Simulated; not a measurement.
Start from InSe (space group R3m, No. 160; a = 4.020 Å, c = 25.247 Å (hexagonal axes); layered, stacked along the Cartesian z axis).

Computed with r2SCAN+rVV10/PAW, scalar-relativistic without spin-orbit coupling, earlier PAW set.

Base values:

- Band gap: 0.80 eV
- Volume per atom: 29.44 Å³

One thing is altered: the layers are restacked (two layers a cell, second turned by 180° and not shifted, start P6_3/mmc; a/√3 is a third of the long diagonal of a hexagonal layer's cell, and shifts in brackets are in units of the in-plane vectors) and relaxed.

Starting cell:

```
CELL_PARAMETERS angstrom
     -2.00979    -3.48105     0.00000
     -2.00979     3.48105     0.00000
      0.00000     0.00000   -16.83117
ATOMIC_POSITIONS crystal
  Se 0.33333 0.66667 0.00000
  In 0.00000 0.00000 0.92477
  In 0.00000 0.00000 0.75924
  Se 0.33333 0.66667 0.68397
  Se 0.66667 0.33333 0.50000
  In 0.00000 0.00000 0.42477
  In 0.00000 0.00000 0.25924
  Se 0.66667 0.33333 0.18397
```

Task: Predict the new energy relative to the base, band gap, volume per atom and gap character.

Result: The energy is nearly the same; the band gap decreases by 0.053 eV to 0.74 eV; the volume per atom shrinks by 0.10 Å³ to 29.34 Å³; the gap character (in this cell's own zone, which can be folded) is direct at Γ.

No phonon test of stability was made. Labels are those of the standard path for the cell's own space group.
